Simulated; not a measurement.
Cl on the 1x1 (110) surface of 3C silicon carbide (cut with top plane C + Si), one in a 1x1 cell, started at the site 'top Si'

Host crystal: 3C silicon carbide, with a band gap (PBE, scalar-relativistic without spin-orbit coupling).

These are PBE (plane waves to 420 eV, PAW) values and carry that method's errors.

Set-up: 13 atoms, 7.7 Å thick at the start under the adsorbate (thin: gaps and levels are the slab's own); mesh 6x6x1; 0.01 eV smearing; dipole correction on; 6 atoms held, the rest relaxed; symmetry of the start imposed; spin-polarised, ending with about 1.0 μB a cell; orders that need a larger cell were not tried, no spin-orbit, no U, no dispersion correction. At the end it is bonded to Si. In PBE it is, or lies within 0.03 eV of, the lowest of the starts that converged.

```
Quantity                                                                                                                                          Value
--------------------------------------------------------------------------------------  ---------------------------------------------------------------
adsorption energy against ½ Cl2(g)                                                                                                             -1.90 eV
gap of the slab on its k-mesh                                                                                                                   0.34 eV
highest filled level below the top vacuum level                                                                                                 5.98 eV
change of the step from the bottom to the top vacuum level, against the clean slab                                                              0.47 eV
energy released by relaxation                                                                                                                   1.67 eV
height of the binding atom over the mean of the host atoms within 0.3 Å of the top one                                                         185.3 pm
magnetic moment of the cell                                                                                                                     1.00 μB
nearest host atoms of the binding atom                                                                           Si at 2.06 Å, C at 3.21 Å, C at 3.32 Å
largest move of a host atom                                                                                                                      0.35 Å
note                                                                                    in the relaxation the adsorbate left its starting site by 1.3 Å
cost                                                                                                                        very roughly 6 core-minutes
```

A negative adsorption energy means that the adsorbate is more stable on the surface than in its reference.
